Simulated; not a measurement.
Take RbBr in the rock salt structure (space group Fm-3m, No. 225; a = 7.018 Å) as the base. Axes: x, y, z lie along the cube axes.

Calculations: PBE/PAW, scalar-relativistic without spin-orbit coupling.

Base values:

- Band gap: 4.19 eV

Modification: uniaxial strain ε_zz = +2.50 %, all other strain components held at zero, atoms relaxed at fixed cell.

Task: What does the calculation give for the band gap, stress and energy relative to the base after the change?

Result: The band gap shrinks by 0.06 eV (4.19 eV → 4.13 eV); the stress (xx, yy, zz, yz, xz, xy; compression positive) amounts to (-0.10, -0.10, -0.56, 0.00, 0.00, 0.00) GPa; the energy rises by 2.0 meV/atom.

Stability against distortions was not tested.
